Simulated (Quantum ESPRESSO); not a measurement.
## Predicting one run from its neighbours: the energy against the cutoff, MgH₂ (Cmm2, 6 atoms in the cell)

```
CELL_PARAMETERS angstrom
      3.20571     3.20571     0.00000
     -3.20571     3.20571     0.00000
      0.00000     0.00000     3.02906
ATOMIC_POSITIONS crystal
  Mg 0.00000 0.00000 0.01651
  Mg 0.50000 0.50000 0.50000
  H  0.30400 0.30400 0.00000
  H  0.80400 0.19600 0.50000
  H  0.19600 0.80400 0.50000
  H  0.69600 0.69600 0.00000
```

Computed with PBE, GBRV 1.5 ultrasoft (PBE) pseudopotentials (plane waves; Quantum ESPRESSO).

Base settings: ecutwfc = 40 Ry; ecutrho = 200 Ry; occupations = smearing; smearing = fermi-dirac; degauss = 0.000734986 Ry; potentials = {Mg: mg_pbe_v1.4.uspp.F.UPF, H: h_pbe_v1.4.uspp.F.UPF}; K_POINTS = automatic 2 2 3 0 0 0; conv_thr = 1e-08 Ry.

The density cutoff moves along with ecutwfc: ecutrho is five times ecutwfc at every step. The last step of the ladder, which sets the zero, is ecutwfc = 96 Ry (ecutrho = 480 Ry).

The starting cell has typed, rounded lattice constants, without a prior relaxation at this level. Its lattice was rescaled by up to half a per cent. One atom was moved a little off its site on purpose.

An empirical form for the window shown: the miss falls exponentially with the largest wave vector, which goes as √cutoff: ln(ΔF) = a + b·√cutoff.

| ecutwfc | √cutoff (√Ry) | F less the last step's (meV/atom) | ln of it |
|---|---|---|---|
| 22 Ry | 4.690 | 1060.02 | 6.966 |
| 24 Ry | 4.899 | ? | ? |
| 28 Ry | 5.292 | 110.17 | 4.702 |
| 32 Ry | 5.657 | 16.52 | 2.805 |
| 36 Ry | 6.000 | 3.35 | 1.209 |

Question: Fit the line to the 4 rows given and predict the withheld one.

Answer: Means: x̄ = 5.4097, ȳ = 3.9205. Σ(x − x̄)(y − ȳ) = -4.160 and Σ(x − x̄)² = 0.9414, so b = -4.419 and a = ȳ − b·x̄ = 27.826; ΔF halves for each 0.16 in √cutoff. The largest residual of the fitted rows is 0.26. At x = 4.899 the line gives 6.177, that is 482 meV/atom. The run gave 522.15 meV/atom, a miss of 40.15 meV/atom (8 %). The table is a window of a longer ladder. The rows were chosen because the form fits them, the withheld one included, so this shows the method and is no test of the form.

Left out of this page: 10 runs of the series outside the window shown, repeating another row's setting, or not comparable.
